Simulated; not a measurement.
# Defect calculation: N interstitial in hcp Os

Computed with PBE, PAW (plane waves to 420 eV). Details: 48-site cell; 4×4×4 shifted k-points; start: void with 4Os nearest; finite-size errors of tenths of an eV; the relaxation kept the symmetry of the starting site; flagged in the runs: a host that isn't quite at rest in this cell.

Neighbours after relaxation, in Å: of the N atom: Os 1.86, Os 1.91, Os 1.91, Os 1.91, Os 2.85.

Formation energies E_f are those of the neutral cell. Chemical conditions: host crystal and elements as references (Δμ(N) = 0.00 eV; N taken from its element, since no compound that bounds it was computed at this level; only phases computed here count, gases as isolated molecules at 0 K). Reference phases: N: N2 molecule in a box.

The name describes the start; the neighbours show where the atoms ended.

| charge | moment (μB) | largest move off a lattice site (Å) | E_f, host crystal and elements as references (eV) |
|---|---|---|---|
| 0 | not spin-polarised | 0.34 | 3.16 |

No other site or start that was run ended lower by more than 0.1 eV.

Flagged in the runs: a host that isn't quite at rest in this cell.
